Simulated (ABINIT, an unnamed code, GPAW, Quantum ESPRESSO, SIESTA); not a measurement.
## Code comparison for NaBi (P4/mmm, 2 atoms in the cell)

Self-consistent single point.

```xyz
2
Lattice="3.4052 0.0000 0.0000 0.0000 3.4052 0.0000 0.0000 0.0000 4.8671" Properties=species:S:1:pos:R:3 pbc="T T T"
Na     1.7026     1.7026     2.4336
Bi     0.0000     0.0000     0.0000
```

Shared settings, as the unnamed code writes them: kpoints.mp_grid.grid = 10 10 7; scf.occupations.method = fermi_dirac; scf.occupations.width = 0.1 eV. Potentials and cutoffs stand in the table.

```tsv
code	model	pressure (GPa)	cutoff
ABINIT	LDA (PW92), norm-conserving pseudopotentials (PseudoDojo nc-sr-04 LDA standard)	-1.78	44 Ha
SIESTA	LDA PW92, numerical atomic orbitals DZP, PseudoDojo LDA standard norm-conserving potentials (rewritten from UPF to PSML)	-1.99	grid 300 Ry
unnamed code	LDA (PW92), PAW files made with PBE	-1.75	default
Quantum ESPRESSO	LDA (PW92), PseudoDojo standard norm-conserving (LDA) pseudopotentials	-1.78	90 Ry
GPAW	LDA (Perdew-Wang 92), GPAW PAW datasets LDA (gpaw-data 1.0.1)	-1.76	850 eV
```

On the unnamed code's run: spin-orbit coupling is off.

The spread over the programs that give each value: pressure within 0.24 GPa.

SIESTA uses small atom-centred bases, whose incompleteness enters pressures, forces and empty levels differently from a plane-wave cutoff. The unnamed code's pressure is given at a fixed set of plane waves, as the other plane-wave codes print theirs.

The starting cell comes from a database of computed structures (which also holds hypothetical and non-ambient phases and stackings), without a prior relaxation at this level.

Left out of this page: Elk and FLEUR (not drawn, or without a comparable value).

Keys are those of the unnamed code.
